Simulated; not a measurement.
## Cs$_{2}$O$_{2}$ (space group Immm, No. 71; a cell from a computed database, its experimental status unchecked; with O–O pairs, as in a peroxide)

```
Cs2O2
1.0
   -2.18902     3.29353     3.82258
    2.18902    -3.29353     3.82258
    2.18902     3.29353    -3.82258
Cs O
2 2
Direct
  0.25719   0.25719   0.00000
  0.74281   0.74281   0.00000
  0.61455   0.00000   0.61455
  0.38545   0.00000   0.38545
```

Calculations: PBE, no spin-orbit coupling. Settings: 9×9×9 k-points, 0.05 eV Fermi–Dirac smearing.

| Item | Result |
|---|---|
| Volume per atom | 27.56 Å³ |
| Density | 4.49 g/cm³ |
| Band gap | 1.68 eV, indirect, Γ → k = (0.111, -0.111, 0.111) in the run's primitive reciprocal basis |
| Electron mass | 0.59 mₑ along a, 0.77 mₑ along b, 0.50 mₑ along c |
| Hole mass | 2.8 mₑ along a, 1.7 mₑ along b, 1.4 mₑ along c |
| Total energy | -3118.867 eV/atom (σ→0; compares only within this code and set-up) |

Effective masses come from finite differences of ±0.01 Å⁻¹. Stability against distortions was not tested.
